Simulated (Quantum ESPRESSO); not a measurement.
## Several settings converged on InBi (P4mm, 4 atoms in the cell)

```
InBi
1.0
    4.92555     0.00000     0.00000
    0.00000     4.92555     0.00000
    0.00000     0.00000     5.23795
In Bi
2 2
Direct
  0.50000   0.50000   0.00000
  0.00000   0.00000   0.00000
  0.50000   0.00000   0.36956
  0.00000   0.50000   0.63999
```

Base method: LDA (PW92), PseudoDojo standard norm-conserving (LDA) pseudopotentials (plane waves; Quantum ESPRESSO 7.5).

Base settings: ecutwfc = 70 Ry; occupations = smearing; smearing = gauss; degauss = 0.0073499 Ry; potentials = {In: In.upf, Bi: Bi.upf}; K_POINTS = automatic 3 3 2 0 0 0; conv_thr = 1e-10 Ry.

The count of work is k-points × plane waves × bands × iterations; it is no time. 

**The cutoff for these potential files**

The second cell is the first with its lattice scaled by 0.98. This ladder has no step between 60 and 105 Ry (the base's 70 Ry is left out), so where 105 Ry is named as the coarsest that suffices, a cutoff between the two may do as well.

The mesh stays at the base's, so the ladder's end is converged at best in this setting alone.

Only quantities that move along the ladder and can be compared are tabulated.

```csv
ecutwfc,free energy less the last step's (meV/atom),energy of the compressed cell less the first (meV/atom),pressure (GPa),largest difference of a force vector from the last step's (eV/Å),count of work / last
32 Ry,17318.92,-28.88,-323.80,0.146,0.12
49 Ry,480.58,-44.28,-24.96,0.003,0.21
60 Ry,14.39,-36.55,-5.35,0.000,0.28
105 Ry,0.10,-36.14,-4.23,0.000,0.65
140 Ry,0.00,-36.14,-4.22,0.000,1.0
```

Coarsest ecutwfc that holds the pressure within 0.5 GPa of the last step, with all finer ones: 105 Ry; the step before is off by 1.1 GPa.

Coarsest ecutwfc that holds the free energy within 0.5 meV/atom of the last step, with all finer ones: 105 Ry; the step before is off by 14 meV/atom.

Coarsest ecutwfc that holds the forces within 0.02 eV/Å of the last step, with all finer ones: 49 Ry, at 0.21 of the last step's count of work; the step before is off by 0.15 eV/Å.

The energy difference between the two cells stays within 1 meV/atom of the last step's from 60 Ry on, the total only from 105 Ry on: much of the error is common to both cells and cancels.

At the lowest cutoff the pressure lies 320 GPa under the last step's, the usual sign of Pulay stress in an incomplete plane-wave basis.

**The relaxed cell against the cutoff**

On InBi (P4/nmm, 4 atoms in the cell): atoms on their sites.

In this ladder: calculation = vc-relax; tprnfor = default; tstress = default.

The mesh stays at the base's, so the ladder's end is converged at best in this setting alone.

Only quantities that move along the ladder and can be compared are tabulated, besides the number of relaxation steps, which is the same throughout.

| ecutwfc | relaxed volume (Å³/atom) | relaxation steps |
|---|---|---|
| 35 Ry | 19.989 | 8 |
| 42 Ry | 23.518 | 8 |
| 49 Ry | 26.474 | 8 |
| 70 Ry | 29.254 | 8 |
| 105 Ry | 29.256 | 8 |
| 140 Ry | 29.257 | 8 |

Coarsest ecutwfc that holds the relaxed volume within 0.059 Å³/atom of the last step, with all finer ones: 70 Ry; the step before is off by 2.8 Å³/atom.

At the lowest cutoff the cell relaxes to a volume 32 % smaller than at the highest.

On the base run: the starting cell comes from a database of computed structures (which also holds hypothetical and non-ambient phases and stackings), without a prior relaxation at this level. Its lattice was rescaled by up to half a per cent. One atom was moved a little off its site on purpose. Without a gap this mesh is coarse (it stands for a supercell whose shortest vector is 10 Å).
